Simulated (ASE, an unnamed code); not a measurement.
A thermal frame of FeAl (CsCl type), cell Al27Fe27, with the crystal as the starting point [in the CHGNet run: it stayed crystalline; mean temperature 785 K (target 790 K); density 5.57 g/cm³], from MD with the machine-learned potential CHGNet 0.3.0 in ASE at 790 K. These are LDA (plane waves, PAW; the unnamed code) values and carry that method's errors.

```
Property                                          Result
-----------------  -------------------------------------
plane-wave cutoff                                 420 eV
k-points                      one point, (1/4, 1/4, 1/4)
Fermi-Dirac width                               0.086 eV
spin               not polarised; no spin-orbit coupling
```

A check of the k-sampling: on the last frame of the same run a denser mesh moved the PBE forces by 0.044 eV/Å rms, the static pressure by -0.16 GPa and the free energy by -5 meV/atom. CHGNet's forces on these frames are only 0.84 times the DFT ones, so the atoms are displaced more than DFT's own dynamics would at this temperature.

```xyz
54
Lattice="8.7380 0.0000 0.0000 0.0000 8.7380 0.0000 0.0000 0.0000 8.7380" Properties=species:S:1:pos:R:3 pbc="T T T"
Al     1.5399     1.0246     1.8293
Fe     0.2552    -0.1460     0.2369
Al     1.5519     1.0933     4.5371
Fe     0.0241    -0.3999     3.2028
Al     1.5124     1.4818     7.3585
Fe     0.2872    -0.1875     6.2092
Al     1.3981     3.9789     1.7780
Fe     0.1399     2.6001     0.3749
Al     1.5039     3.8592     4.5259
Fe    -0.0254     2.5287     3.1513
Al     1.6618     3.9958     7.4250
Fe    -0.0860     2.6976     6.1230
Al     1.5387     6.9052     1.6946
Fe     0.1587     5.3617     0.2031
Al     1.4428     6.7356     4.7443
Fe    -0.1029     5.5385     3.2954
Al     1.6010     6.9227     7.5833
Fe     0.0223     5.4259     6.2874
Al     4.5167     0.8764     1.7284
Fe     2.9984    -0.4658     0.0685
Al     4.6216     1.1569     4.6824
Fe     2.9777    -0.4822     3.3090
Al     4.4065     1.1867     7.5314
Fe     3.0306    -0.3098     5.9853
Al     4.4256     4.1325     1.8783
Fe     2.8444     2.4362     0.3585
Al     4.8197     4.1682     4.6806
Fe     2.9043     2.6063     3.0934
Al     4.3236     4.1180     7.5582
Fe     3.0675     2.6570     5.8910
Al     4.3912     6.8830     1.5904
Fe     3.0357     5.2791     0.3215
Al     4.4068     6.8142     4.5098
Fe     2.8973     5.3221     3.2517
Al     4.4049     6.7284     7.4994
Fe     2.8674     5.4198     5.8431
Al     7.3901     1.2169     1.6219
Fe     5.8224    -0.4369     0.1922
Al     7.5299     1.0917     4.7060
Fe     5.9161    -0.3530     3.4267
Al     7.2877     1.1699     7.6327
Fe     6.0243    -0.4816     6.3097
Al     7.2380     3.9691     1.7061
Fe     5.8562     2.5866     0.1696
Al     7.4755     4.1200     4.6611
Fe     5.9324     2.5917     3.1280
Al     7.3060     4.0505     7.6271
Fe     5.8739     2.5182     6.0791
Al     7.3547     7.0116     1.5307
Fe     5.8422     5.3435     0.2985
Al     7.4037     6.9624     4.8245
Fe     5.9707     5.7733     3.2669
Al     7.5969     6.9289     7.6322
Fe     6.0320     5.5490     6.1674
```

Give the forces on atoms 1, 2, 5, 6, 7, 10, 11, 22, 27, 31, 32, 34, 43, 45, 47, 48 (eV/Å), the static pressure (no kinetic part).


```json
[
 {"atom": "Al1", "Fx Fy Fz": "0.191 -0.023 0.013"},
 {"atom": "Fe2", "Fx Fy Fz": "-0.359 -0.937 -0.254"},
 {"atom": "Al5", "Fx Fy Fz": "0.461 -1.909 0.573"},
 {"atom": "Fe6", "Fx Fy Fz": "-0.760 -0.749 -0.105"},
 {"atom": "Al7", "Fx Fy Fz": "0.422 0.636 0.150"},
 {"atom": "Fe10", "Fx Fy Fz": "0.136 0.238 0.071"},
 {"atom": "Al11", "Fx Fy Fz": "-0.649 0.433 0.593"},
 {"atom": "Fe22", "Fx Fy Fz": "0.006 0.594 -0.411"},
 {"atom": "Al27", "Fx Fy Fz": "-1.647 -0.782 -0.400"},
 {"atom": "Al31", "Fx Fy Fz": "-0.058 0.033 0.793"},
 {"atom": "Fe32", "Fx Fy Fz": "-1.217 1.142 0.020"},
 {"atom": "Fe34", "Fx Fy Fz": "0.188 0.876 -0.124"},
 {"atom": "Al43", "Fx Fy Fz": "0.736 0.715 0.148"},
 {"atom": "Al45", "Fx Fy Fz": "-1.124 -0.699 0.004"},
 {"atom": "Al47", "Fx Fy Fz": "-0.036 -0.525 -0.140"},
 {"atom": "Fe48", "Fx Fy Fz": "0.886 0.878 0.687"}
]
```
static pressure (no kinetic part): -13.63 GPa
